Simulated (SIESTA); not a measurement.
**SIESTA run on NaI (Fm-3m, 2 atoms in the cell): self-consistent single point**

Computed with SIESTA with LDA PW92, numerical atomic orbitals DZP, PseudoDojo LDA standard norm-conserving potentials (rewritten from UPF to PSML).

The input file:

```
# files in the folder: Na.psml I.psml (PseudoDojo LDA standard)
SystemName  NaI
SystemLabel NaI

NumberOfAtoms                2
NumberOfSpecies              2
%block ChemicalSpeciesLabel
  1 11 Na
  2 53 I
%endblock ChemicalSpeciesLabel
LatticeConstant              1.0 Bohr
%block LatticeVectors
     0.000000000    6.131603805    6.131603805
     6.131603805    0.000000000    6.131603805
     6.131603805    6.131603805    0.000000000
%endblock LatticeVectors
AtomicCoordinatesFormat      Fractional
%block AtomicCoordinatesAndAtomicSpecies
     0.000000000    0.000000000    0.000000000  1
     0.500000000    0.500000000    0.500000000  2
%endblock AtomicCoordinatesAndAtomicSpecies

XC.functional                LDA
XC.authors                   PW92
PAO.BasisSize                DZP
PAO.EnergyShift              0.005 Ry
MeshCutoff                   350 Ry
%block kgrid.MonkhorstPack
    7   0   0  0.0
    0   7   0  0.0
    0   0   7  0.0
%endblock kgrid.MonkhorstPack
OccupationFunction           FD
ElectronicTemperature        0.01 eV

MaxSCFIterations             150
SCF.Mixer.Method             Pulay
SCF.Mixer.Weight             0.25
SCF.Mixer.History            8
SCF.DM.Tolerance             1.0E-04
Diag.ParallelOverK           true
WriteForces                  true
Charge.Mulliken              end
```

Output, abridged:

```
reinit: Reading from file input.fdf

reinit: System Name: NaI
reinit: System Label: NaI

coor:   Atomic-coordinates input format  =     Fractional

siesta: Atomic coordinates (Bohr) and species
siesta:      0.00000   0.00000   0.00000  1        1
siesta:      6.13160   6.13160   6.13160  2        2

siesta: System type = bulk

initatomlists: Number of atoms, orbitals, and projectors:      2    22    40

siesta: ******************** Simulation parameters ****************************
redata: Spin configuration                          = none
redata: Time-Reversal Symmetry                      = T
redata: Number of Atomic Species                    =        2
redata: Mesh Cutoff                                 =   350.0000 Ry
redata: Net charge of the system                    =     0.0000 |e|
redata: Min. number of SCF Iter                     =        0
redata: Max. number of SCF Iter                     =      150
redata: SCF convergence failure will abort job
redata: SCF mix quantity                            = Hamiltonian
redata: Mix DM or H after convergence               =   F
redata: Recompute H after scf cycle                 =   F
redata: Mix DM in first SCF step                    =   T
redata: No kicks to SCF
redata: DM Mixing Weight for Kicks                  =     0.5000
redata: Require Harris convergence for SCF          =   F
redata: Harris energy tolerance for SCF             =     0.000100 eV
redata: Require DM convergence for SCF              =   T
redata: DM tolerance for SCF                        =     0.000100
redata: Require EDM convergence for SCF             =   F
redata: EDM tolerance for SCF                       =     0.001000 eV
redata: Require H convergence for SCF               =   T
redata: Hamiltonian tolerance for SCF               =     0.001000 eV
redata: Require (free) Energy convergence for SCF   =   F
redata: (free) Energy tolerance for SCF             =     0.000100 eV
redata: Using DFT-D3 dispersion                     =   F
redata: Using Saved Data (generic)                  =   F
redata: Method of Calculation                       = Diagonalization
redata: Electronic Temperature                      =   116.0452 K
redata: Number of TDED substeps                     =        3
redata: Dynamics option                             = Single-point calculation
redata: Save all siesta data in one NC              =   F
redata: ***********************************************************************

%block SCF.Mixers
  Pulay
%endblock SCF.Mixers

%block SCF.Mixer.Pulay
  # Mixing method
  method pulay
  variant stable

  # Mixing options
  weight 0.2500
  weight.linear 0.2500
  history 8
%endblock SCF.Mixer.Pulay

DM_history_depth set to one: no extrapolation allowed by default for geometry relaxation
Size of DM history Fstack: 1
Total number of electrons:    16.000000
Total ionic charge:    16.000000

* ProcessorY, Blocksize:    1  23

* Orbital distribution balance (max,min):    22    22

 Kpoints in:          196 . Kpoints trimmed:          172

siesta: k-grid: Number of k-points = 172
siesta: k-points from Monkhorst-Pack grid
siesta: k-cutoff (effective) =    16.060 Ang
siesta: k-point supercell and displacements
siesta: k-grid:     7     0     0      0.000
siesta: k-grid:     0     7     0      0.000
siesta: k-grid:     0     0     7      0.000

diag: Algorithm                                     = D&C
diag: Parallel over k                               =   F
diag: Use parallel 2D distribution                  =   F
diag: Parallel block-size                           = 23
diag: Parallel distribution                         =     1 x     1
diag: Used triangular part                          = Lower
diag: Absolute tolerance                            =  0.100E-15
diag: Orthogonalization factor                      =  0.100E-05
diag: Memory factor                                 =  1.0000

superc: Internal auxiliary supercell:     7 x     7 x     7  =     343
superc: Number of atoms, orbitals, and projectors:    686   7546  13720

                        Single-point calculation

superc: Internal auxiliary supercell:     7 x     7 x     7  =     343
superc: Number of atoms, orbitals, and projectors:    686   7546  13720

outcell: Unit cell vectors (Ang):
        0.000000    3.244705    3.244705
        3.244705    0.000000    3.244705
        3.244705    3.244705    0.000000

outcell: Cell vector modules (Ang)   :    4.588706    4.588706    4.588706
outcell: Cell angles (23,13,12) (deg):     60.0000     60.0000     60.0000
outcell: Cell volume (Ang**3)        :     68.3212
new_DM -- step:     1
Initializing Density Matrix...

Attempting to read DM from file... Failed...
DM filled with atomic data:

InitMesh: MESH = 48 x 48 x 48 = 110592
InitMesh: Mesh cutoff (required, used) =   350.000   453.623 Ry

stepf: Fermi-Dirac step function

        iscf     Eharris(eV)        E_KS(eV)     FreeEng(eV)     dDmax    Ef(eV) dHmax(eV)
   scf:    1    -1598.634570    -1597.348358    -1597.348358  0.488377 -4.196714  2.511156
   scf:    2    -1597.384746    -1597.367225    -1597.367225  0.020328 -4.519990  1.713831
   scf:    3    -1597.389023    -1597.380135    -1597.380135  0.039526 -5.188260  0.123366
   scf:    4    -1597.380922    -1597.380631    -1597.380631  0.009903 -5.275230  0.019036
   scf:    5    -1597.380416    -1597.380536    -1597.380536  0.004587 -5.201259  0.133074
   scf:    6    -1597.380711    -1597.380634    -1597.380634  0.004213 -5.266822  0.000099
   scf:    7    -1597.380634    -1597.380634    -1597.380634  0.000007 -5.266818  0.000122

SCF Convergence by DM+H criterion
max |DM_out - DM_in|         :     0.0000065308
max |H_out - H_in|      (eV) :     0.0001215909
SCF cycle converged after 7 iterations

Using DM_out to compute the final energy and forces

siesta: E_KS(eV) =            -1597.3806

siesta: E_KS - E_eggbox =     -1597.3806

siesta: Atomic forces (eV/Ang):
     1    0.000000   -0.000000    0.000000
     2    0.000000    0.000000   -0.000000
   Tot    0.000000   -0.000000    0.000000
   Max    0.000000
   Res    0.000000    sqrt( Sum f_i^2 / 3N )
   Max    0.000000    constrained

Stress tensor Voigt[x,y,z,yz,xz,xy] (kbar):       16.54       16.54       16.54       -0.00       -0.00       -0.00
(Free)E + p*V (eV/cell)    -1598.0859
Target enthalpy (eV/cell)    -1597.3806

siesta: Program's energy decomposition (eV):
siesta: Ebs     =      -367.286839
siesta: Eions   =      2064.777873
siesta: Ena     =       259.250069
siesta: Ekin    =       838.326949
siesta: Enl     =      -346.592337
siesta: Eso     =         0.000000
siesta: Edftu   =         0.000000
siesta: DEna    =         5.973555
siesta: DUscf   =         0.125534
siesta: DUext   =         0.000000
siesta: Ex      =      -259.255640
siesta: Ec      =       -30.430892
siesta: Exc     =      -289.686531
siesta: Eharris =     -1597.380634
siesta: Etot    =     -1597.380634
siesta: FreeEng =     -1597.380634

siesta: Stress tensor (static) (eV/Ang**3):
siesta:     0.010323   -0.000000   -0.000000
siesta:    -0.000000    0.010323   -0.000000
siesta:    -0.000000   -0.000000    0.010323

siesta: Cell volume =         68.321226 Ang**3

siesta: Pressure (static):
siesta:                Solid            Molecule  Units
siesta:          -0.00011243         -0.00011243  Ry/Bohr**3
siesta:          -0.01032252         -0.01032252  eV/Ang**3
siesta:         -16.53850315        -16.53850315  kBar

mulliken: Atomic and Orbital Populations:

Species: Na
Atom  Qatom  Qorb
               2s      3s      3s      2py     2pz     2px     3py     3pz
               3px
   1  9.062   1.995   0.406  -0.030   2.010   2.010   2.010   0.220   0.220
              0.220

Species: I
Atom  Qatom  Qorb
               5s      5s      5py     5pz     5px     5py     5pz     5px
               5Pdxy   5Pdyz   5Pdz2   5Pdxz   5Pdx2-y2
   2  6.938   1.710   0.105   1.614   1.614   1.614   0.087   0.087   0.087
              0.004   0.004   0.003   0.004   0.003

mulliken: Qtot =       16.000

Mulliken Atomic Populations:
Atom #   charge [q] valence [e]  Species
     1    -0.062149    9.062149  Na
     2     0.062149    6.937851  I
 Total    -0.000000
```

The run converged in 7 iterations.

The starting cell has typed, rounded lattice constants, without a prior relaxation at this level. Its lattice was rescaled by up to half a per cent. Values carry the incompleteness of an atom-centred basis.
